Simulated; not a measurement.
Consider this model of molten Ti20O35. The frame is taken from the liquid, at a set temperature of 3000 K (mean kinetic temperature of the stretch 3081 K), run with the CHGNet potential and a short-range wall. O atoms were pushed apart under 1.9 Å during the dynamics, to hinder bonds among them. The volume is set by the preparation, not predicted. It is a model cell: composition and starting density were chosen by hand, and all elements were melted together. Formal charges leave 10 electrons over. Levels lie close to the Fermi energy in this frame, and no moments were tried. The stretch lasted under a few ps.

```xyz
55
Lattice="8.8876 0.0000 0.0000 0.0000 8.8876 0.0000 0.0000 0.0000 8.8876" Properties=species:S:1:pos:R:3 pbc="T T T"
Ti     4.3825     4.8838     1.5959
Ti     4.8805     6.6402     3.7910
Ti     0.2685     8.2273     3.1980
Ti     5.0364     8.1925     6.3053
Ti     8.6116     4.1695     5.3143
Ti     8.2848     3.7319     8.2319
Ti     7.0483     6.5721     6.6499
Ti     1.8088     3.9982     2.7396
Ti     0.7645     8.0554     8.8031
Ti     0.4353     2.3758     1.2606
Ti     6.2467     2.0484     3.4589
Ti     3.0625     7.1859     1.5606
Ti     3.2200     2.3131     4.0412
Ti     5.4276     8.5969     0.8619
Ti     5.8179     2.6707     7.8729
Ti     8.1773     0.6908     6.0755
Ti     7.6796     5.2203     2.4641
Ti     2.3008     0.3114     5.8796
Ti     2.6002     5.4526     5.8940
Ti     2.5049     2.7735     7.3214
O      1.3525     4.1870     4.4356
O      1.1166     0.7510     0.8465
O      4.7363     3.6930     0.1518
O      2.9812     7.1909     5.9623
O      0.7874     0.5745     7.4028
O      6.5637     0.1683     5.2634
O      7.4262     2.7740     5.5974
O      2.7474     5.2765     1.2745
O      5.5415     8.2882     3.0200
O      3.3004     4.2616     6.9770
O      5.6558     7.3292     7.7582
O      0.9848     4.5358     6.9444
O      0.6348     8.4668     4.8963
O      8.6124     6.0402     3.7621
O      3.0257     2.8842     2.1751
O      8.4630     1.1367     3.0843
O      8.0668     7.6026     7.5501
O      1.3357     3.2238     8.6019
O      3.5347     0.9494     7.3407
O      5.3947     6.3028     1.0964
O      1.7332     2.2818     5.4097
O      3.8496     0.1215     1.0993
O      5.8995     0.8415     7.8263
O      1.1177     7.3128     1.6425
O      3.3308     0.7673     4.0146
O      8.2752     3.5945     2.5941
O      7.9814     5.2676     0.7487
O      7.6986     2.3053     0.4166
O      5.3764     1.7255     1.8532
O      4.9644     2.8604     4.7919
O      5.8653     4.9407     3.2140
O      3.3455     6.6123     3.1730
O      5.3384     6.1489     5.5142
O      6.9897     4.6390     7.3116
O      1.9953     6.8524     8.2654
```

Calculation: PBE, scalar-relativistic without spin-orbit coupling (plane waves to 420 eV, PAW). Sampling: the zone centre alone; Fermi-Dirac width 0.1 eV; no spin polarisation. One k-point is coarse where levels lie close to the Fermi energy, as here: forces can move by some tenths of an eV/Å on a denser mesh.

**Question.** What static pressure (without the ions' kinetic part) does the frame have on this sampling and cutoff?

**Answer.** 0.39 GPa

**Question.** Which atoms bear the largest forces, and how large is the r.m.s. force component?

**Answer.** O45 (8.59 eV/Å along [0.01, -0.99, 0.11]), Ti2 (8.08 eV/Å along [0.98, 0.13, 0.12]), Ti13 (7.37 eV/Å along [0.19, 0.95, 0.23]), Ti1 (6.21 eV/Å along [0.77, -0.59, -0.24]), Ti8 (5.75 eV/Å along [-0.18, 0.73, -0.66]), Ti12 (5.58 eV/Å along [-0.48, 0.26, -0.84]), O52 (4.88 eV/Å along [-0.92, -0.22, 0.32]), O32 (4.62 eV/Å along [-0.64, 0.22, -0.74]). The r.m.s. component is 2.00 eV/Å.
